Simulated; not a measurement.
Seebeck coefficient (μV/K, mean over directions) of p-type SiC (F-43m) against carrier density, the program with PBE with spin-orbit coupling, rigid bands. Computed gap 1.36 eV; densities at which minority carriers matter at this gap, or further valleys turn the trend, are left out. Conductivity mass 0.71 mₑ (harmonic mean over directions), N_v = 1.4e20 cm⁻³ at 300 K.

```csv
hole density,300 K,500 K,800 K
1e18 cm⁻³,642,701,755
3e18 cm⁻³,548,606,661
1e19 cm⁻³,___,___,557
3e19 cm⁻³,350,408,462
1e20 cm⁻³,249,306,359
3e20 cm⁻³,___,215,267
1e21 cm⁻³,82,124,170
```

Task: What belongs in the gaps?

Result: 
- 1e19 cm⁻³, 300 K: 444
- 1e19 cm⁻³, 500 K: 503
- 3e20 cm⁻³, 300 K: 162

Rigid bands with a gap fixed in temperature, one relaxation time for all states, no polarons or phonon drag, and whether or not such doping can be reached. Geometry: cell and atoms relaxed with PBEsol.
